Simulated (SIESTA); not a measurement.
A series of runs on ZrH₂ (I4/mmm, 3 atoms in the cell)

```
CELL_PARAMETERS angstrom
     -1.75300     1.75300     2.22750
      1.75300    -1.75300     2.22750
      1.75300     1.75300    -2.22750
ATOMIC_POSITIONS crystal
  H  0.75000 0.25000 0.50000
  H  0.25000 0.75000 0.50000
  Zr 0.00000 0.00000 0.00000
```

Base run A: GGA PBEsol, numerical atomic orbitals DZP, PseudoDojo PBEsol standard norm-conserving potentials (rewritten from UPF to PSML) (SIESTA), self-consistent single point.

Its settings: XC.functional = GGA; XC.authors = PBEsol; potentials = PseudoDojo PBEsol standard; PAO.BasisSize = DZP; PAO.EnergyShift = 0.01 Ry; MeshCutoff = 400 Ry; kgrid.MonkhorstPack = 9 9 9; OccupationFunction = FD; ElectronicTemperature = 1160.45 K; MaxSCFIterations = 150; SCF.Mixer.Method = Broyden; SCF.Mixer.Weight = 0.2; SCF.Mixer.History = 8; SCF.DM.Tolerance = 1.0E-05.

The starting cell comes from a database of published, mostly measured structures (it also holds non-ambient and calculated ones), without a prior relaxation at this level. Values carry the incompleteness of an atom-centred basis. In the base run, with a pressure of about -5 GPa the cell is away from its equilibrium volume at this level.

ΔF is the free energy per atom less that of run A. 

Runs:
- B: OccupationFunction: FD → MP; ElectronicTemperature: 1160.45 K → 580.23 K; OccupationMPOrder: default → 0
- C: OccupationFunction: FD → MP; OccupationMPOrder: default → 0
- D: ElectronicTemperature: 1160.45 K → 3481.36 K
- E: OccupationFunction: FD → MP; ElectronicTemperature: 1160.45 K → 580.23 K; OccupationMPOrder: default → 1
- F: OccupationFunction: FD → MP; OccupationMPOrder: default → 1

| run | ΔF (meV/atom) | pressure (GPa) | TS (meV/atom) |
|---|---|---|---|
| A | 0.00 | -4.56 | 8.5 |
| B | 4.3 | -4.64 | 0.5 |
| C | 3.7 | -4.63 | 1.5 |
| D | -37.3 | -3.64 | 87.5 |
| E | 4.5 | -4.64 | 0.2 |
| F | 4.4 | -4.65 | 0.1 |

Run E against A: The free energy goes up by 4.5 meV/atom and the pressure hardly changes (-4.56 to -4.64 GPa).

Run F against A: The free energy rises by 4.4 meV/atom and the pressure stays near -4.65 GPa while the zz stress (positive for compression) goes from -4.60 to -4.91 GPa.
